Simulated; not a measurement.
**Point defect O interstitial in rutile GeO2**

Computed with PBE, PAW (plane waves to 420 eV). A 2×2×3 supercell of 72 sites was used; the energies come from a 2×2×2 shifted sampling of its zone. Site at the start: void with 4O nearest, no. 2. Finite-size correction: monopole term and site-potential alignment. Dielectric constants: PBE linear response of the host. Finite-size and sampling errors can reach tenths of an eV here.  Spin–orbit coupling is left out. Each state is the lowest found from its start.

The name describes the start; the neighbours show where the added atom ended.

```tsv
charge	moment (μB)	largest move off a lattice site (Å)	neighbours of the added atom at the end (Å)	image correction with alignment (eV)	above the lowest spin state (eV)
+1†	1.0	0.91	O 1.35, Ge 1.97, Ge 2.03, O 2.41	0.24	0.00
0	0.0	0.86	O 1.45, Ge 1.90, Ge 1.99	0.00	0.00
0	not spin-polarised	0.86	O 1.45, Ge 1.90, Ge 1.99	0.00	0.00
−1†	1.0	0.98	Ge 1.81, O 1.95, Ge 1.96, O 2.24, O 2.35	-0.04	0.00
−2†	not spin-polarised	0.77	Ge 1.88, Ge 1.96, Ge 1.97, O 2.13, O 2.21, O 2.21, O 2.37	0.16	0.00
```

† Not settled in this cell, so no level is given: charge +1: level within 0.1 eV of a band edge or past it; charge −1: level within 0.1 eV of a band edge or past it; charge −2: level within 0.1 eV of a band edge or past it.

Starting moments that weren't kept: charge 0 began with 2 μB and ended with 0.0.

Not the lowest form at charge +1: the same atoms from another starting site ended lower there, by 0.14 eV.

Flagged in the runs: a host whose relaxation on this sampling wasn't shown to rest, a strain field that reaches the edge of the cell.
